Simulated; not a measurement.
The parent structure is CsPbCl3 in the cubic perovskite structure (space group Pm-3m, No. 221; a = 5.736 Å). Axes: x, y, z lie along the cube axes.

The values are results of PBE (plane waves to 420 eV, PAW, spin-orbit coupling left out), earlier PAW set, not measurements.

Before the change:

The valley order comes out as R along ⟨111⟩ 2.22 eV; Γ 3.68 eV.

One thing is altered: strain tensor (xx, yy, zz, yz, xz, xy) = (−0.61, +0.45, −0.50, −1.66, +0.24, −0.91) %; the atoms relax in the strained cell.

**Question.** How does this affect the electron mass, stress, energy relative to the base and valley order?

**Answer.** The electron mass amounts to 0.71 mₑ along x, 0.16 mₑ along y, 0.39 mₑ along z (at R); the stress (xx, yy, zz, yz, xz, xy; compression positive) is (0.32, -0.12, 0.27, 0.17, -0.02, 0.09) GPa; the energy grows by 1.3 meV/atom; the valley order (the lowest conduction-band minima on the path, energy above the VBM, named in the base's zone) goes from R along ⟨111⟩ 2.22 eV; Γ 3.68 eV to R along [111] 2.11 eV; M along [011] 2.65 eV; M along [110] 2.66 eV; M along [101] 2.70 eV; Γ 3.65 eV.

Spin-orbit coupling, missing from the scalar runs, can matter with Pb. The levels and masses belong to the bands next to the band gap. Masses are band curvatures over ±0.01 Å⁻¹ around the edge. Stability against distortions was not tested. Many cubic perovskites are stable only at high temperature; tilts and polar distortions were not tested. This is not the structure that CsPbCl3 has at room temperature and ambient pressure.

The program is a code for electronic structure.
